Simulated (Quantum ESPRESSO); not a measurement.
**Habitual settings against a tight run: Zn3Ag (P-6m2, 4 atoms in the cell)**

Self-consistent single point.

```
CELL_PARAMETERS angstrom
      2.89085     0.00000     0.00000
     -1.44543     2.50355     0.00000
      0.00000     0.00000     8.69021
ATOMIC_POSITIONS crystal
  Zn 0.66667 0.33333 0.50000
  Zn 0.33333 0.66667 0.25680
  Zn 0.33333 0.66667 0.74320
  Ag 0.66667 0.33333 0.00000
```

Level of theory: PBEsol, PSlibrary PAW (PBE) pseudopotentials (plane waves; Quantum ESPRESSO).

Base settings: ecutwfc = 50 Ry; ecutrho = 300 Ry; occupations = smearing; smearing = methfessel-paxton; degauss = 0.0073499 Ry; input_dft = pbesol; potentials = {Zn: Zn.pbe-dn-kjpaw_psl.1.0.0.UPF, Ag: Ag.pbe-n-kjpaw_psl.1.0.0.UPF}; K_POINTS = automatic 9 9 3 0 0 0; conv_thr = 1e-10 Ry; mixing_beta = 0.7.

Tight run (finer mesh or higher cutoff; not a proven limit): ecutwfc: 50 Ry → 70 Ry; ecutrho: 300 Ry → 420 Ry; conv_thr: 1e-10 Ry → 7.3e-11 Ry; K_POINTS: automatic 9 9 3 0 0 0 → automatic 13 13 5 0 0 0. It gave Fermi level (on the code's own zero) 11.29 eV; pressure -5.60 GPa; largest force (vector length) 0.172 eV/Å.

Quick runs, as changes from the base:
- A: the base itself
- B: ecutwfc: 50 Ry → 25 Ry; ecutrho: 300 Ry → 150 Ry; K_POINTS: automatic 9 9 3 0 0 0 → automatic 4 4 4 1 1 1
- C: ecutwfc: 50 Ry → 25 Ry; ecutrho: 300 Ry → 150 Ry; smearing: methfessel-paxton → marzari-vanderbilt; degauss: 0.0073499 Ry → 0.0099958 Ry; K_POINTS: automatic 9 9 3 0 0 0 → automatic 2 2 2 0 0 0
- D: ecutwfc: 50 Ry → 35 Ry; ecutrho: 300 Ry → 210 Ry; smearing: methfessel-paxton → fermi-dirac; degauss: 0.0073499 Ry → 0.019992 Ry; conv_thr: 1e-10 Ry → 7.3e-05 Ry; K_POINTS: automatic 9 9 3 0 0 0 → automatic 8 8 8 0 0 0
- E: ecutwfc: 50 Ry → 30 Ry; ecutrho: 300 Ry → 180 Ry; smearing: methfessel-paxton → gaussian; degauss: 0.0073499 Ry → 0.019992 Ry; conv_thr: 1e-10 Ry → 7.3e-05 Ry; K_POINTS: automatic 9 9 3 0 0 0 → automatic 6 6 6 0 0 0
- F: ecutwfc: 50 Ry → 30 Ry; ecutrho: 300 Ry → 180 Ry; input_dft: pbesol → default; pseudopotentials: {Zn: Zn.pbe-dn-kjpaw_psl.1.0.0.UPF, Ag: Ag.pbe-n-kjpaw_psl.1.0.0.UPF} → {Zn: Zn.pz-dn-kjpaw_psl.1.0.0.UPF, Ag: Ag.pz-n-kjpaw_psl.1.0.0.UPF}; K_POINTS: automatic 9 9 3 0 0 0 → automatic 1 1 1 1 1 1 [LDA (PZ)]

Energies are extrapolated to zero smearing width, which holds to low order in the width alone (under cold and Methfessel-Paxton smearing the free energy itself is taken).

Dashes: pressure of D, E, not trusted under this conv_thr with d or f elements; energy of F, another energy zero.

† marks runs with another functional, U, potentials or spin treatment: their distance from the tight run is not a convergence error alone.

The count of work is k-points × plane waves × bands × iterations; it is no time. 

The starting cell comes from a database of computed structures (which also holds hypothetical and non-ambient phases and stackings), without a prior relaxation at this level. Its lattice was rescaled by a random factor within 2.5 % of one. In the base run, with a pressure of about -8 GPa the cell is away from its equilibrium volume at this level.

```tsv
run	energy less tight (meV/atom)	pressure less tight (GPa)	largest miss in a force vector (eV/Å)	count of work / tight
A	43.0	-2.30	0.169	0.26
B	6192.5	-326.68	0.009	0.049
C	6888.3	-335.66	0.609	0.018
D	174.3	–	0.159	0.17
E	1188.9	–	0.187	0.076
F†	–	-61.90	1.105	0.0054
```

Among the runs at the tight run's level, the energy misses run from 43.0 to 6888.3 meV/atom.
